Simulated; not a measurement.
# A slab of composition Te2Mo (6 atoms a cell, 10.9 Å from the lowest to the highest atom), a constructed model, named by its composition alone, at the in-plane lattice given

Calculation: PBE with D3(BJ) dispersion (plane waves to 420 eV, PAW).

Set-up: 6 atoms; mesh 9x9x1; 0.1 eV smearing; dipole correction on; all atoms relaxed; symmetry of the start imposed; no spin, no spin-orbit, no U. The two layers are stacked with Te directly above Te, which the imposed symmetry keeps. The slab has a gap of 0.38 eV on this mesh, so its work function is counted from a Fermi level inside the gap, whose place there depends on the smearing.

End structure:

```yaml
crystal:
  lattice:
    - [3.72705, 0.00000, 0.00000]
    - [-1.86353, 3.22772, 0.00000]
    - [0.00000, 0.00000, 28.00000]
  atoms:
    - { symbol: Mo, position: [0.66667, 0.33333, 0.34569] }
    - { symbol: Te, position: [0.33333, 0.66667, 0.28362] }
    - { symbol: Te, position: [0.33333, 0.66667, 0.40772] }
    - { symbol: Mo, position: [0.66667, 0.33333, 0.61157] }
    - { symbol: Te, position: [0.33333, 0.66667, 0.54954] }
    - { symbol: Te, position: [0.33333, 0.66667, 0.67364] }
```

```
Property                                                      Result
-----------------------------  -------------------------------------
work function of the top face                                4.61 eV
cost                           about 5 core-minutes (a rough figure)
```
